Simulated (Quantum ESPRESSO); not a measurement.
Density of states of TiPbO3 (P4mm, 5 atoms in the cell).

```yaml
crystal:
  lattice:
    - [3.89701, 0.00000, 0.00000]
    - [0.00000, 3.89701, 0.00000]
    - [0.00000, 0.00000, 4.30518]
  atoms:
    - { symbol: Ti, position: [0.50000, 0.50000, 0.58251] }
    - { symbol: Pb, position: [0.00000, 0.00000, 0.12359] }
    - { symbol: O, position: [0.00000, 0.50000, 0.49416] }
    - { symbol: O, position: [0.50000, 0.00000, 0.49416] }
    - { symbol: O, position: [0.50000, 0.50000, 0.99578] }
```

Computed with LDA (PZ), GBRV 1.5 ultrasoft (LDA) pseudopotentials (plane waves; Quantum ESPRESSO).

SCF settings: ecutwfc = 50 Ry; ecutrho = 400 Ry; occupations = fixed; potentials = {Ti: ti_lda_v1.4.uspp.F.UPF, Pb: pb_lda_v1.uspp.F.UPF, O: o_lda_v1.2.uspp.F.UPF}; K_POINTS = automatic 9 9 8 1 1 1; nbnd = 26; conv_thr = 1e-09 Ry; mixing_beta = 0.7. Keys of the DOS step: nscf.calculation = nscf; nscf.verbosity = high; nscf.occupations = tetrahedra_opt; nscf.nbnd = 30; nscf.startingwfc = random; nscf.diago_thr_init = 1e-06; nscf.diagonalization = cg; nscf.K_POINTS = automatic 14 14 12 0 0 0; dos.x.fildos = dos.dat; dos.x.Emin = -15 eV; dos.x.Emax = 30 eV; dos.x.DeltaE = 0.05 eV; dos.x.ngauss = -99; dos.x.degauss = 0.01 Ry.

The starting cell comes from a database of computed structures (which also holds hypothetical and non-ambient phases and stackings), without a prior relaxation at this level. Its lattice was rescaled by a random factor within 2.5 % of one. Spin-orbit coupling is off.

Total DOS (both spins), as means of the tabulated values in each energy bin; the zero is the program's Fermi level, which lies inside the gap, and the curve is cut to this window. The small values inside the gap are tails of the 0.01 Ry broadening, not states:…

| E (eV) | states/eV/cell |
|---|---|
| -7.80 | 0.09 |
| -7.40 | 0.01 |
| -7.00 | 0.06 |
| -6.60 | 0.83 |
| -6.20 | 2.78 |
| -5.80 | 3.87 |
| -5.40 | 4.60 |
| -5.00 | 4.46 |
| -4.60 | 3.51 |
| -4.20 | 3.90 |
| -3.80 | 4.10 |
| -3.40 | 4.89 |
| -3.00 | 4.59 |
| -2.60 | 4.07 |
| -2.20 | 2.70 |
| -1.80 | 0.70 |
| -1.40 | 0.10 |
| -1.00 | 0.01 |
| -0.60 | 0.00 |
| -0.20 | 0.02 |
| 0.20 | 0.19 |
| 0.60 | 0.70 |
| 1.00 | 1.86 |
| 1.40 | 4.82 |
| 1.80 | 5.40 |
| 2.20 | 2.25 |
| 2.60 | 1.57 |
| 3.00 | 2.62 |
| 3.40 | 2.76 |

The gap between the band edges on the 14 × 14 × 12 mesh of the DOS step is 1.71 eV.
